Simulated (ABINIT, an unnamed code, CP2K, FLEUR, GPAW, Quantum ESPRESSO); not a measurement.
**GaCuSe₂ (I-42d, 8 atoms in the cell) computed with different codes at matched settings**

Self-consistent single point, at a second geometry (lattice scaled by 0.98). First geometry:

```
CELL_PARAMETERS angstrom
     -2.84339     2.84339     5.63850
      2.84339    -2.84339     5.63850
      2.84339     2.84339    -5.63850
ATOMIC_POSITIONS crystal
  Ga 0.25000 0.75000 0.50000
  Ga 0.50000 0.50000 0.00000
  Cu 0.75000 0.25000 0.50000
  Cu 0.00000 0.00000 0.00000
  Se 0.12122 0.12500 0.49622
  Se 0.87500 0.37122 0.99622
  Se 0.62878 0.62500 0.50378
  Se 0.37500 0.87878 0.00378
```

Shared settings, as the unnamed code writes them: kpoints.mp_grid.grid = 3 3 3; scf.occupations.method = fermi_dirac; scf.occupations.width = 0.05 eV. Potentials and cutoffs stand in the table.

```
code                                                                                model  ΔF from the first geometry (meV/atom)  pressure (GPa)  largest force (eV/Å)  gap on the mesh (eV)           cutoff
----------------  -----------------------------------------------------------------------  -------------------------------------  --------------  --------------------  --------------------  ---------------
Quantum ESPRESSO          PBE, PseudoDojo standard norm-conserving (PBE) pseudopotentials                                   13.9            3.80                 0.186                 0.224            95 Ry
CP2K              PBE, GPW, DZVP-MOLOPT-SR-GTH basis, GTH-PBE potentials (GTH_POTENTIALS)                                   21.9            4.86                 0.123                 0.236      grid 600 Ry
unnamed                                                                    PBE, PAW files                                   13.7            3.72                 0.166                 0.246           420 eV
GPAW                                         PBE, GPAW PAW datasets PBE (gpaw-data 1.0.1)                                   19.0            4.41                 0.206                 0.278           800 eV
FLEUR                        PBE, all-electron FLAPW (FLEUR), scalar-relativistic valence                                   19.7               –                 0.166                 0.232  Kmax 3.8 1/bohr
ABINIT                                                        PBE, PAW (JTH v2.0 PBE PAW)                                   14.4            3.80                 0.161                 0.249           816 eV
```

A dash marks a value that a program does not give, or that is left out as unsure.

Gaps are read on the mesh.

On the unnamed code's run: spin polarisation is off.

The spread over the programs that give each value: ΔF from the first geometry within 8.2 meV/atom; pressure within 1.14 GPa; largest force within 0.083 eV/Å; gap on the mesh within 0.054 eV.

CP2K uses small atom-centred bases, whose incompleteness enters pressures, forces and empty levels differently from a plane-wave cutoff. GPAW's Ga dataset keeps the 3d electrons in the core (52 valence electrons in the cell, against 72 in CP2K), so its row differs from the others in more than the code. FLEUR treats all electrons, but the usual bases taken here (sphere radii, linearisation, local orbitals, empty states) were not tested for convergence, so the values are no reference for the others. The unnamed code's pressure is given at a fixed set of plane waves, as the other plane-wave codes print theirs; with its correction for the finite basis it is 3.77 GPa. In the pressure, CP2K (by 1.07) lies more than 1 GPa from the median of the plane-wave programs.

The starting cell comes from a database of computed structures (which also holds hypothetical and non-ambient phases and stackings), without a prior relaxation at this level. Its lattice was rescaled by a random factor within 2.5 % of one. For this run, on top of that: lattice scaled by 0.98.

Left out of this page: SIESTA (unsound by tests on forces, stress, charge or solver warnings).

Keys are those of the unnamed code.
